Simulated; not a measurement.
Given:

```yaml
crystal:
  lattice:
    - [3.00186, 0.00000, 0.00000]
    - [0.00000, 3.00186, 0.00000]
    - [0.00000, 0.00000, 10.25656]
  atoms:
    - { symbol: Si, position: [0.00000, 0.00000, 0.00000] }
    - { symbol: Si, position: [0.50000, 0.50000, 0.50000] }
    - { symbol: O, position: [0.00000, 0.50000, 0.07495] }
    - { symbol: O, position: [0.00000, 0.50000, 0.57495] }
    - { symbol: O, position: [0.50000, 0.00000, 0.42505] }
    - { symbol: O, position: [0.50000, 0.00000, 0.92505] }
```

No spin polarisation.

Computed with PBE (plane waves to 420 eV, PAW, spin-orbit coupling left out). k-mesh 12×12×4 (Γ-centred); smearing 0.05 eV (Fermi–Dirac).

Q: Estimate the smallest direct gap.

A: 4.41 eV.

Q: What band gap does the calculation give?

A: 3.94 eV.

Relaxations can't break the symmetry they start with, and stability was not tested. The cell may lie outside the range where this phase exists.

The program is a quantum-chemistry and plane-wave code.
